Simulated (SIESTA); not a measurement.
Short convergence ladders for a (100) slab of TiO2 (cut from a parent of space group no. 136; 6 atoms in the cell)

```
TiO2
1.0
    4.57623     0.00000     0.00000
    0.00000     2.95112     0.00000
    0.00000     0.00000    18.07281
Ti O
2 4
Cartesian
  0.00000   0.00000  10.18042
  2.28811   1.47556   7.89231
  1.39575   0.00000   7.00000
  0.89236   1.47556   9.28811
  3.68387   1.47556  11.07282
  3.18048   0.00000   8.78471
```

Base method: SIESTA with GGA PBE, numerical atomic orbitals DZP, PseudoDojo PBE standard norm-conserving potentials (rewritten from UPF to PSML).

Base settings: XC.functional = GGA; XC.authors = PBE; potentials = PseudoDojo PBE standard; PAO.BasisSize = DZP; PAO.EnergyShift = 0.01 Ry; MeshCutoff = 400 Ry; kgrid.MonkhorstPack = 3 4 1; OccupationFunction = FD; ElectronicTemperature = 0.05 eV; MaxSCFIterations = 150.

**The vacuum**

The mesh stays at the base's, so the ladder's end is converged at best in this setting alone.

Only quantities that move along the ladder and can be compared are tabulated; forces are left out, as grid noise moves with the cell; the gap is left out on so coarse a mesh.

| vacuum between outermost atoms (Å) | free energy less the last step's (meV/atom) |
|---|---|
| 3.0 | -39.55 |
| 4.0 | -7.28 |
| 5.0 | -0.54 |
| 6.0 | -0.12 |
| 7.0 | -0.03 |
| 8.0 | 0.00 |
| 10.0 | 0.01 |
| 12.0 | 0.00 |
| 14.0 | -0.02 |
| 17.0 | 0.08 |
| 20.0 | 0.00 |
| 25.0 | 0.02 |
| 30.0 | 0.00 |

Smallest vacuum between outermost atoms (Å) that holds the free energy within 1 meV/atom of the last step, with all finer ones: 5.0; the step before is off by 7.3 meV/atom.

**The k-point mesh**

Only quantities that move along the ladder and can be compared are tabulated.

| kgrid.MonkhorstPack | free energy less the last step's (meV/atom) | largest difference of a force vector from the last step's (eV/Å) | gap on the mesh (eV) |
|---|---|---|---|
| 2 2 1 | 75.22 | 0.873 | 2.573 |
| 2 3 1 | 9.06 | 0.056 | 2.346 |
| 3 4 1 | 2.55 | 0.042 | 2.579 |
| 4 5 1 | 0.45 | 0.012 | 2.371 |
| 4 6 1 | 0.09 | 0.001 | 2.360 |
| 5 7 1 | 0.03 | 0.001 | 2.376 |
| 5 8 1 | 0.01 | 0.000 | 2.334 |
| 6 10 1 | 0.00 | 0.000 | 2.331 |
| 7 11 1 | 0.00 | 0.000 | 2.330 |
| 9 13 1 | 0.00 | 0.000 | 2.320 |
| 10 15 1 | 0.00 | 0.000 | 2.319 |
| 12 18 1 | 0.00 | 0.000 | 2.314 |
| 14 21 1 | 0.00 | 0.000 | 2.313 |

Coarsest kgrid.MonkhorstPack that holds the free energy within 2 meV/atom of the last step, with all finer ones: 4 5 1; the step before is off by 2.5 meV/atom.

Coarsest kgrid.MonkhorstPack that holds the forces within 0.02 eV/Å of the last step, with all finer ones: 4 5 1; the step before is off by 0.042 eV/Å.

The gap on the mesh jumps up and down from mesh to mesh; it is no smooth measure of convergence.

**The cutoff of the real-space grid**

The mesh stays at the base's, so the ladder's end is converged at best in this setting alone.

Only quantities that move along the ladder and can be compared are tabulated; the gap is left out on so coarse a mesh.

```tsv
MeshCutoff	free energy less the last step's (meV/atom)	largest difference of a force vector from the last step's (eV/Å)
200 Ry (211 Ry used)	2.37	0.028
240 Ry (274 Ry used)	1.39	0.008
280 Ry (286 Ry used)	1.23	0.009
340 Ry (385 Ry used)	0.51	0.004
400 Ry (411 Ry used)	0.34	0.007
480 Ry (487 Ry used)	0.26	0.010
600 Ry (617 Ry used)	0.07	0.004
800 Ry (845 Ry used)	0.00	0.000
```

Coarsest MeshCutoff that holds the forces within 0.02 eV/Å of the last step, with all finer ones: 240 Ry (274 Ry used); the step before is off by 0.028 eV/Å.

Coarsest MeshCutoff that holds the free energy within 2 meV/atom of the last step, with all finer ones: 240 Ry (274 Ry used); the step before is off by 2.4 meV/atom.

On the base run: the starting cell has typed, rounded lattice constants, without a prior relaxation at this level. The slab is cut from that crystal, and its faces are unrelaxed. Its lattice was rescaled by up to half a per cent. Spin polarisation is off, though cut faces can carry moments; a gap of a slab can lie between surface states. Values carry the incompleteness of an atom-centred basis. In the base run, forces exceed 1 eV/Å. Another mesh or the band path of this cell gives a smaller gap, so this value is not converged in the mesh.
